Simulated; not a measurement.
Take ZnCu in the CsCl type structure (space group Pm-3m, No. 221; a = 2.964 Å; relaxed with 0.1 eV smearing) as the base. Axes: x, y, z lie along the cube axes.

Calculations: plane-wave PAW DFT at the PBE level (unnamed code 420 eV), no spin-orbit coupling.

It is then changed as follows: tensile biaxial strain of 0.83 % in the plane normal to [111], as in epitaxy on a mismatched substrate; the out-of-plane cell vector and the atoms relax.

### Question
How does this affect the out-of-plane strain?

### Answer
The out-of-plane strain comes out as -0.38 %.

### Question
Estimate the effect on the in-plane stress.

### Answer
The mean in-plane stress (compression positive) amounts to -2.1 GPa.

No phonon test of stability was made. All final runs are without spin polarisation.
